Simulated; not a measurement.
```
CELL_PARAMETERS angstrom
      2.51160     0.00000     0.00000
     -1.25580     2.17511     0.00000
      0.00000     0.00000    29.15362
ATOMIC_POSITIONS crystal
  C  0.00000 0.00000 0.99935
  C  0.00000 0.00000 0.05312
  C  0.33333 0.66667 0.07109
  C  0.33333 0.66667 0.12480
  C  0.00000 0.00000 0.14279
  C  0.00000 0.00000 0.19650
  C  0.33333 0.66667 0.21449
  C  0.33333 0.66667 0.26820
  C  0.00000 0.00000 0.28617
  C  0.00000 0.00000 0.33993
  C  0.33333 0.66667 0.35778
  C  0.33333 0.66667 0.41078
  C  0.66667 0.33333 0.42851
  C  0.66667 0.33333 0.48151
  C  0.00000 0.00000 0.49935
  C  0.00000 0.00000 0.55312
  C  0.66667 0.33333 0.57109
  C  0.66667 0.33333 0.62480
  C  0.00000 0.00000 0.64279
  C  0.00000 0.00000 0.69650
  C  0.66667 0.33333 0.71449
  C  0.66667 0.33333 0.76820
  C  0.00000 0.00000 0.78617
  C  0.00000 0.00000 0.83993
  C  0.66667 0.33333 0.85778
  C  0.66667 0.33333 0.91078
  C  0.33333 0.66667 0.92851
  C  0.33333 0.66667 0.98151
```

These are PBE (plane waves to 420 eV, PAW) values and carry that method's errors. Spin–orbit coupling is left out; PBE gaps are too small against experiment. Its k-point mesh 9×9×1, Fermi–Dirac width 0.01 eV.

### Question
This stack holds a planar fault. Which, and at what energy?

### Answer
2 × I2 fault in 2H of C (in a parent form that need not be the stable one), layers hhhhhcchhhhhcc; about -318 mJ/m² each.
